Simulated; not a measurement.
Band-edge transport in semiconductors and insulators: CsSnBr3 (Pm-3m) under several functionals (unnamed code with spin-orbit coupling). The PBE cell:

```cif
data_Br3CsSn
_chemical_formula_sum 'Cs1 Sn1 Br3'
_space_group_name_H-M_alt 'P 1'
_space_group_IT_number 1
_cell_length_a 5.89593
_cell_length_b 5.89593
_cell_length_c 5.89593
_cell_angle_alpha 90.000
_cell_angle_beta 90.000
_cell_angle_gamma 90.000
loop_
_space_group_symop_operation_xyz
  'x, y, z'
loop_
_atom_site_label
_atom_site_type_symbol
_atom_site_fract_x
_atom_site_fract_y
_atom_site_fract_z
_atom_site_occupancy
Cs1 Cs 0.00000 0.00000 0.00000 1
Sn1 Sn 0.50000 0.50000 0.50000 1
Br1 Br 0.50000 0.00000 0.50000 1
Br2 Br 0.00000 0.50000 0.50000 1
Br3 Br 0.50000 0.50000 0.00000 1
```

| Functional | cell relaxed with | volume (Å³/atom) | band gap | electron conductivity mass | Seebeck coefficient, n-type 1e19 cm⁻³ |
|---|---|---|---|---|---|
| PBE | PBE | 40.99 | 0.29 eV | 0.136 mₑ | -101 μV/K |
| r2SCAN | r2SCAN | 39.61 | … | … | … |

Q: Given the cheaper levels, estimate the r2SCAN row.

A: 
- r2SCAN, band gap: 0.29 eV
- r2SCAN, electron conductivity mass: 0.127 mₑ
- r2SCAN, Seebeck coefficient, n-type 1e19 cm⁻³: -100 μV/K

For the band gap, PBE gives 0.294 eV and r2SCAN 0.286 eV: PBE lies 3 % above.

The PBE and r2SCAN rows stand on cells whose volumes differ by 3.5 %, so the difference holds the effect of the cell as well as that of the functional.

Masses are for dilute carriers at 300 K, harmonic means over directions unless an axis is named. Seebeck coefficients are for the stated density at 300 K, with one relaxation time for all states and whether or not that doping can be reached.

CsSnBr3 (Pm-3m): a high-temperature phase held by its symmetry.
